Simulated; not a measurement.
Cohesive energy of CdSiAs₂ (I-42d, No. 122, 8 atoms in the cell; start mp-3078) at several levels of theory

No measured value is used here.

| level (code) | value (eV/atom) | cell (Å³/atom) |
|---|---|---|
| PBE | 2.94 | 24.72 |
| PBEsol | 3.34 | 23.65 |
| r²SCAN | … | 23.93 |

Task: Fill in the missing entries.

Result: 
- r²SCAN, value (eV/atom): 3.07

Free atoms are spin-polarised, in the lowest state found; at levels without +SOC their spin–orbit coupling is left out.  PBE, PBEsol, r²SCAN: the relaxation could not lower the start's symmetry, so the cell can be a saddle point above a distorted one. Each level is taken at its own relaxed cell. Cutoffs differ between the levels. The program's density-functional and Hartree–Fock values are scalar-relativistic unless marked +SOC, with PAW data made under PBE.

A start named mp-… is a Materials Project structure, which need not be a measured phase.
